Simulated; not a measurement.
Consider PbI$_{2}$ in the CdI2 type structure (space group P-3m1, No. 164; a = 4.560 Å, c = 7.056 Å).

Perturbation: a free-standing slab of 2 layers (6 atoms, 3 a layer) is cut normal to the stacking axis, with 15 Å of vacuum and the in-plane cell relaxed.

All numbers come from r2SCAN+rVV10 (plane waves to 500 eV, PAW, no spin-orbit coupling), earlier PAW set.

### Question
Give the band edges at the high-symmetry points of the new zone, measured from its valence-band maximum.

### Answer
```csv
point,valence edge (eV),conduction edge (eV)
Γ,-0.03,2.82
M,-0.45,3.48
K,-0.10,4.02
```

The gap is 2.82 eV, indirect, K–Γ (83 % along) → Γ.

Spin-orbit coupling, missing from the scalar runs, can matter with I and Pb. No phonon test of stability was made.

The program is a quantum-chemistry and plane-wave code.
